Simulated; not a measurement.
## Carrier properties of CaO under load (space group R-3m)

Given:

```yaml
crystal:
  lattice:
    - [-0.10456, 2.37744, 2.37744]
    - [2.37744, -0.10456, 2.37744]
    - [2.37744, 2.37744, -0.10456]
  atoms:
    - { symbol: Ca, position: [0.00000, 0.00000, 0.00000] }
    - { symbol: O, position: [0.50000, 0.50000, 0.50000] }
```

Computed with PBE, rigid bands (plane waves, PAW, scalar-relativistic). Condition of this run: biaxial stress in (111) of -8.8 GPa (compression positive) (the target of the relaxation). Geometry: cell and atoms relaxed with PBEsol, then loaded as said.

```json
{
 "band_gap": "3.50 eV",
 "electron conductivity mass (300 K, dilute)": "0.59 mₑ",
 "hole conductivity mass (300 K, dilute)": "1.26 mₑ",
 "effective density of states N_c (300 K)": "4.0e19 cm⁻³",
 "effective density of states N_v (300 K)": "3.4e19 cm⁻³",
 "density_of_states_mass_electrons": "1.37 mₑ",
 "density_of_states_mass_holes": "1.23 mₑ",
 "Seebeck coefficient, n-type 1e19 cm⁻³, 300 K": "-339 μV/K",
 "best n-type power factor at 300 K for τ = 10 fs (best axis; densities from 1e16 to 1e21 cm⁻³ tried, whether or not they can be reached)": "11.4 μW/(cm·K²) at 1e20 cm⁻³",
 "Seebeck coefficient, p-type 1e19 cm⁻³, 300 K": "331 μV/K"
}
```

Rigid bands; masses and Seebeck coefficients take one relaxation time τ for all states and one kind of carrier; polarons and phonon drag are left out. Spin-orbit coupling is left out; where it splits the top of the valence band, N_v and the p-type Seebeck coefficient come out somewhat high without it. Geometry: cell and atoms relaxed with PBEsol.
